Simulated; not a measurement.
Take Sn (space group I4_1/amd, No. 141) as the base.

```xyz
2
Lattice="-2.9735 2.9735 1.6061 2.9735 -2.9735 1.6061 2.9735 2.9735 -1.6061" Properties=species:S:1:pos:R:3 pbc="T T T"
Sn     0.0000     2.9735     0.8030
Sn     0.0000     0.0000     0.0000
```

All numbers come from PBE, spin-orbit coupling left out, earlier PAW set.

For the base:

* **Band gap**: zero
* **Density**: 6.94 g/cm³

Perturbation: C takes the place of Sn on all its sites, then cell and atoms are relaxed.

**Question.** How does this affect the band gap and density?

**Answer.** The band gap goes from zero to 4.13 eV; the density drops by 3.44 g/cm³ (6.94 g/cm³ → 3.50 g/cm³).

No phonon test of stability was made. C (to Fd-3m) changed shape or symmetry markedly on relaxing and may have left the parent's structure type.
